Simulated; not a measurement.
Al-slab (√7×√7) on SnS2 (2×2), started at antiparallel, no shift (SnS2 octahedral (1T); layers strained to one cell); the local minimum reached from a spacing of 2.9 Å, and another start can end elsewhere. The layers have reacted: the sheet's upper sulfur has left the tin and bonded to the aluminium, so this is no longer an intact SnS2 sheet under a metal. The interaction energy is counted from the layers as torn apart here, not from intact SnS2, and so isn't an adhesion energy

Level of theory: PBE+D3(BJ) (plane waves to 420 eV, PAW). Spin–orbit coupling is left out. Its k-point mesh 5×5×1, Fermi–Dirac width 0.05 eV. A dipole correction is on.

```
Item                                                                                                                                                                      Result
----------------------------------------------------------------------------------  --------------------------------------------------------------------------------------------
gap between facing atomic planes                                                                                                                                          1.08 Å
step of the vacuum level across the stack (top less bottom)                                                                                                             -1.87 eV
in-plane strain of Al-slab against the same thin slab relaxed alone                                                                                                       +0.4 %
interaction energy of the frozen layers                                                                                                                            -364.5 meV/Å²
interaction energy without the D3 term at this geometry                                                                                                            -327.2 meV/Å²
work functions of the lower and upper faces                                                                                                                     5.92 and 4.05 eV
estimate of the barrier from a rigid shift of the sheet's edges                     withheld, since binding this strong or this close can mix the sheet's bands with the metal's
work function of the Al-slab alone, frozen as in the stack, on the face that met the sheet                                                                                                                                   4.10 eV
electron barrier by the Schottky–Mott rule, from the layers frozen as in the stack                                                                                      withheld, since the torn sheet, frozen so, has no band gap
```

```xyz
40
Lattice="7.3286 0.0000 0.0000 -3.6643 6.3467 0.0000 0.0000 0.0000 30.8230" Properties=species:S:1:pos:R:3 pbc="T T T"
S      1.8192     1.0976     8.5376
S      0.0000     4.2312     8.5103
S      5.4685     1.0267     8.5376
S      3.7052     4.2225     8.5376
Sn     0.0000     0.0000    10.0115
Sn    -1.7993     3.1452    10.0219
Sn     3.6235    -0.0144    10.0219
Sn     1.8401     3.2159    10.0219
S      0.3088     2.0248    13.0283
S     -2.0651     5.0669    13.0283
S      3.6643     2.1156    12.9543
S      1.7563     5.6018    13.0283
Al     0.0000     0.0000    14.1099
Al    -0.5719     2.7423    15.0173
Al    -1.0034     5.4709    15.0173
Al     2.0816     1.8324    14.6544
Al     1.5753     4.4803    15.0173
Al     4.7008     0.8865    14.6544
Al     4.2104     3.6278    14.6544
Al     3.1916     4.8616    17.0935
Al     6.2788     1.1519    17.0935
Al    -1.5937     3.9416    17.2322
Al     1.5225     0.3332    17.0935
Al     1.0476     2.9957    17.2322
Al     0.5461     5.7561    17.2322
Al     3.6643     2.1156    17.1103
Al     2.0939     6.0445    19.5224
Al     5.2347     2.4178    19.5046
Al    -2.6173     5.1378    19.5224
Al     0.5235     1.5111    19.5224
Al     0.0000     4.2312    19.5250
Al     3.1408     0.6045    19.5046
Al     2.6173     3.3245    19.5046
Al     0.0000     0.0000    21.9088
Al    -0.5235     2.7200    21.8843
Al    -1.0469     5.4401    21.8843
Al     2.0939     1.8134    21.9001
Al     1.5704     4.5334    21.8843
Al     4.7112     0.9067    21.9001
Al     4.1878     3.6267    21.9001
```
